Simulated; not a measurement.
Base system: GaN in the wurtzite structure (space group P6_3mc, No. 186; a = 3.183 Å, c = 5.184 Å).

Structures relaxed with plane-wave PAW DFT at the r2SCAN level (unnamed code 500 eV), scalar-relativistic without spin-orbit coupling, earlier PAW set.

Base:

Simulated powder pattern, Cu Kα1, λ = 1.54056 Å (kinematic, ideal powder, no thermal factors, no anomalous dispersion; the 10 strongest lines at most, above 2 %, up to 2θ = 90°):

```
2θ (°)  I/Imax (%)    hkl
------  ----------  -----
32.45           43  (100)
34.58           36  (002)
36.90          100  (101)
48.15           21  (102)
57.89           30  (110)
63.49           31  (103)
67.95          4.4  (200)
69.21           26  (112)
70.65           15  (201)
78.53          4.5  (202)
```

Modification: full substitution Ga → In, then cell and atoms are relaxed.

After the change:

Simulated powder pattern, Cu Kα1, λ = 1.54056 Å (kinematic, ideal powder, no thermal factors, no anomalous dispersion; the 10 strongest lines at most, above 2 %, up to 2θ = 90°):

| 2θ (°) | I/Imax (%) | hkl |
|---|---|---|
| 29.04 | 35 | (100) |
| 31.23 | 32 | (002) |
| 33.06 | 100 | (101) |
| 43.16 | 19 | (102) |
| 51.47 | 27 | (110) |
| 56.75 | 28 | (103) |
| 61.44 | 26 | (112) |
| 62.55 | 16 | (201) |
| 80.14 | 9.6 | (203) |
| 85.18 | 13 | (211) |

The indices refer to each structure's own conventional cell; one index is shown for lines that coincide.

No phonon test of stability was made.
